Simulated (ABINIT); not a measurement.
Checking a run of ABINIT on Nb3Sn (Pm-3n, 8 atoms in the cell). The aim is a self-consistent single point with DFT, PBEsol, plane waves, norm-conserving pseudopotentials (PseudoDojo nc-sr-04 PBEsol standard).

Input:

```
# Nb3Sn, PseudoDojo nc-sr-04 PBEsol standard
pp_dirpath "./"
pseudos "Nb.upf, Sn.upf"
acell 10.0619601341 10.0619601341 10.0619601341
rprim
         1.0000000000    0.0000000000    0.0000000000
         0.0000000000    1.0000000000    0.0000000000
         0.0000000000    0.0000000000    1.0000000000
natom 8
ntypat 2
znucl 41 50
typat 1 1 1 1 1 1 2 2
xred
         1.3311400000    0.0000000000    2.6622800000
         3.9934200000    0.0000000000    2.6622800000
         2.6622800000    3.9934200000    0.0000000000
         2.6622800000    1.3311400000    0.0000000000
         0.0000000000    2.6622800000    3.9934200000
         0.0000000000    2.6622800000    1.3311400000
         0.0000000000    0.0000000000    0.0000000000
         2.6622800000    2.6622800000    2.6622800000
ecut 41
ixc -116133
occopt 7
tsmear 0.00183747
nband 66
kptopt 1
ngkpt 3 3 3
nshiftk 1
shiftk 0 0 0
nstep 60
tolvrs 1.0e-12
prtwf 0
prtden 0
```

The program printed (abridged):

```
 Symmetries : space group R3 (#146); Bravais hR (rhombohedral)

 -outvars: echo values of preprocessed input variables --------
            acell      1.0061960134E+01  1.0061960134E+01  1.0061960134E+01 Bohr
             ecut      4.10000000E+01 Hartree
              ixc     -116133
   [... lines left out ...]
                       2.6622800000E+00  2.6622800000E+00  2.6622800000E+00
            znucl       41.00000   50.00000

== DATASET  1 ==================================================================

 Real(R)+Recip(G) space primitive vectors, cartesian coordinates (Bohr,Bohr^-1):
 R(1)= 10.0619601  0.0000000  0.0000000  G(1)=  0.0993842  0.0000000  0.0000000
 R(2)=  0.0000000 10.0619601  0.0000000  G(2)=  0.0000000  0.0993842  0.0000000
 R(3)=  0.0000000  0.0000000 10.0619601  G(3)=  0.0000000  0.0000000  0.0993842
 Unit cell volume ucvol=  1.0187034E+03 bohr^3
 Angles (23,13,12)=  9.00000000E+01  9.00000000E+01  9.00000000E+01 degrees

 getcut: wavevector=  0.0000  0.0000  0.0000  ngfft=  60  60  60
         ecut(hartree)=     41.000   => boxcut(ratio)=   2.06877

12 -116133 2 -1 1660                          pspcod,pspxc,lmax,lloc,mmax
     nproj     2     2     2     0

12 -116133 3 -1 1630                          pspcod,pspxc,lmax,lloc,mmax
     nproj     2     2     2     2

   2.16215313E+04                                ecore*ucvol(ha*bohr**3)

_setup2: Arith. and geom. avg. npw (full set) are   12786.778   12786.720
--- !BeginCycle
solver: {iscf: 7, nstep: 60, nline: 4, wfoptalg: 0, }
tolerances: {tolvrs: 1.00E-12, }
...

     iter   Etot(hartree)      deltaE(h)  residm     vres2
 ETOT  1  -526.55385486278    -5.266E+02 2.083E-01 1.535E+04
 ETOT  2  -525.95628365768     5.976E-01 1.938E-02 2.346E+04
 ETOT  3  -528.29430306669    -2.338E+00 1.440E-02 1.946E+03
 ETOT  4  -528.51511193699    -2.208E-01 1.010E-02 5.000E+01
 ETOT  5  -528.51986106305    -4.749E-03 4.110E-03 1.185E+00
   [... 8 lines left out ...]
 ETOT 14  -528.52005847551    -3.240E-11 1.321E-04 6.541E-10
 ETOT 15  -528.52005847548     2.854E-11 2.036E-04 4.560E-11
 ETOT 16  -528.52005847550    -1.444E-11 1.303E-04 9.975E-12
 ETOT 17  -528.52005847548     1.671E-11 1.676E-04 2.202E-13
 At SCF step   17       vres2   =  2.20E-13 < tolvrs=  1.00E-12 =>converged.

 Cartesian components of stress tensor (hartree/bohr^3)
  sigma(1 1)= -5.56066500E-03  sigma(3 2)=  2.97174873E-05
  sigma(2 2)= -5.56066500E-03  sigma(3 1)=  2.97174873E-05
  sigma(3 3)= -5.56066500E-03  sigma(2 1)=  2.97174873E-05

 ----iterations are completed or convergence reached----

 reduced coordinates (array xred) for    8 atoms
       1.331140000000      0.000000000000      2.662280000000
       3.993420000000      0.000000000000      2.662280000000
       2.662280000000      3.993420000000      0.000000000000
       2.662280000000      1.331140000000      0.000000000000
       0.000000000000      2.662280000000      3.993420000000
   [... lines left out ...]
 Fermi (or HOMO) energy (hartree) =   0.41436   Average Vxc (hartree)=  -0.43960
total_energy        : -5.28520058475480E+02
   [... lines left out ...]
total_energy_eV     : -1.43817621888859E+04
band_energy         : -4.35327641757392E+01
...

-Cartesian components of stress tensor (GPa)         [Pressure=  1.6360E+02 GPa]
- sigma(1 1)= -1.63600385E+02  sigma(3 2)=  8.74318515E-01
- sigma(2 2)= -1.63600385E+02  sigma(3 1)=  8.74318515E-01
- sigma(3 3)= -1.63600385E+02  sigma(2 1)=  8.74318515E-01

 Calculation completed.
```

Is anything amiss in this input, and did it matter?

The run is not sound. The fault is fractional and Cartesian coordinates mixed up. The same three numbers mean different points as fractional and as Cartesian coordinates. To fix it, make label and numbers agree, by changing either. The run converged in 17 iterations without an error; against the sound input the free energy rises by 8.08 eV/atom, the pressure goes from -6.34 to 163.6 GPa and the largest force goes from 0.000 to 80.82 eV/Å.

An input that runs soundly differs in these lines (not the only fix; some lines may just follow from the change or write a value another way):
```diff
-xred
+xcart
+      Angstrom
```

With that input, the run converged in 18 iterations: free energy E − TS -14446.38 eV; Fermi level (on the code's own zero) 11.41 eV; pressure -6.34 GPa (DFT, PBEsol, plane waves, norm-conserving pseudopotentials (PseudoDojo nc-sr-04 PBEsol standard)).

On the sound input: the starting cell comes from a database of computed structures (which also holds hypothetical and non-ambient phases and stackings), without a prior relaxation at this level. Spin polarisation is off. With a pressure of about -6 GPa the cell is away from its equilibrium volume at this level. Without a gap this mesh is coarse (it stands for a supercell whose shortest vector is 16 Å).
